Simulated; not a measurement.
We look at the formation energy of MgTiNO (P4/mmm) from the elements. Reaction: Mg (hcp) + Ti (hcp) + 1/2 O2 (gas) + 1/2 N2 (gas) → MgTiNO (P4/mmm). The sign is products less reactants. The value is per atom of the solid.

MgTiNO (P4/mmm), 4 atoms in the cell; this is a structure built by hand that this text hasn't matched to a measured one; metallic (partly filled levels) with PBE; spin state with PBE: run without spin, k-point mesh 12×12×8 on the run's own vectors.
```xyz
4
Lattice="2.9801 0.0000 0.0000 0.0000 2.9801 0.0000 0.0000 0.0000 4.3754" Properties=species:S:1:pos:R:3 pbc="T T T"
Ti     0.0000     0.0000     0.0074
N      1.4900     1.4900     0.0074
Mg     1.4900     1.4900     2.1951
O      0.0000     0.0000     2.1950
```

Mg (hcp, P6₃/mmc), 2 atoms in the cell, k-point mesh 24×24×12 on the run's own vectors. Conventional cell: a = 3.1952 Å, b = 3.1952 Å, c = 5.1966 Å, α = 90.00°, β = 90.00°, γ = 120.00°.

Ti (hcp, P6₃/mmc), 2 atoms in the cell; spin state with PBE: run without spin, k-point mesh 24×24×14 on the run's own vectors. Conventional cell: a = 2.9399 Å, b = 2.9399 Å, c = 4.6538 Å, α = 90.00°, β = 90.00°, γ = 120.00°.

An isolated O2 molecule (triplet) in a box of 11 × 11 × 13 Å.

An isolated N2 molecule (singlet) in a box of 11 × 11 × 13 Å.

All numbers come from an electronic-structure code, plane waves with PAW, the program's default PAW set, cutoff 420 eV, 500 eV for r2SCAN. The structures are at rest with PBE; other levels are single points on them. Neutral cells; Fermi-Dirac smearing of at most 0.10 eV in the solids, energies taken to zero width. The lattices are those relaxed with PBE, so at other levels the solids can be strained, which adds to the spread. A dispersion term (D3(BJ), or D4 for r2SCAN) was computed beside these levels and is taken off wherever the name lacks it. Nuclei at rest; no vibrational terms.

Task: Predict the value from PBE.

Result: -2.00 eV/atom, for Mg (hcp) + Ti (hcp) + 1/2 O2 (gas) + 1/2 N2 (gas) → MgTiNO (P4/mmm).

Task: List the value at the remaining levels and say how far they part.

Result: 
```
Level   value (eV/atom)  less PBE
------  ---------------  --------
r2SCAN            -2.26     -0.26
```

The levels shown span 0.26 eV/atom, from r2SCAN (-2.26) to PBE (-2.00).
